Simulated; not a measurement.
Subject: the reaction energy. Reaction: SnO (P4/nmm) + 1/2 O2 (gas) → SnO2 (rutile). The sign is products less reactants.

SnO2 (rutile, P4₂/mnm), 6 atoms in the cell, k-point mesh 10×8×8 on the run's own vectors.
```
CELL_PARAMETERS angstrom
      0.00000     0.00000     3.23026
      4.79335     0.00000     0.00000
      0.00000     4.79335     0.00000
ATOMIC_POSITIONS crystal
  Sn 0.50000 0.50000 0.50000
  Sn 0.00000 0.00000 0.00000
  O  0.50000 0.19380 0.80620
  O  0.50000 0.80620 0.19380
  O  0.00000 0.69380 0.69380
  O  0.00000 0.30620 0.30620
```

SnO (P4/nmm), 4 atoms in the cell; metallic (partly filled levels) with PBE, k-point mesh 10×10×8 on the run's own vectors.
```xyz
4
Lattice="3.8369 0.0000 0.0000 0.0000 3.8369 0.0000 0.0000 0.0000 4.7605" Properties=species:S:1:pos:R:3 pbc="T T T"
Sn     0.0000     1.9184     1.1588
Sn     1.9184     0.0000     3.6017
O      1.9184     1.9184     0.0000
O      0.0000     0.0000     0.0000
```

An isolated O2 molecule (triplet) in a box of 11 × 11 × 13 Å.

Computed with an electronic-structure code (plane waves, PAW), the program's default PAW set, cutoff 420 eV, 500 eV for r2SCAN. The structures are at rest with PBE+D3(BJ); other levels are single points on them. HSE06 runs on coarser k-point meshes, mended by the PBE difference between the two meshes. Neutral cells; Fermi-Dirac smearing of at most 0.05 eV in the solids, energies taken to zero width. The lattices are those relaxed with PBE+D3(BJ), so at other levels the solids can be strained, which adds to the spread. A dispersion term (D3(BJ), or D4 for r2SCAN) was computed beside these levels and is taken off wherever the name lacks it. Static lattices, no vibrational contributions. No structure search was made; lower ones may exist. The runs are scalar-relativistic, without spin-orbit coupling. The state moves with the level: SnO (P4/nmm) is free of partly filled levels with HSE06 but metallic or partly filled with PBE.

Question: Predict the value from PBE+D3(BJ).

Answer: -2.50 eV, for SnO (P4/nmm) + 1/2 O2 (gas) → SnO2 (rutile).

Question: List the value at the remaining levels and say how far they part.

Answer: 
```csv
Method,value (eV),less PBE+D3(BJ)
r2SCAN,-2.89,-0.39
r2SCAN+D4,-2.98,-0.48
HSE06,-2.64,-0.14
```

The levels span 0.48 eV, from r2SCAN+D4 (-2.98) to PBE+D3(BJ) (-2.50).

The program is a code for electronic structure.
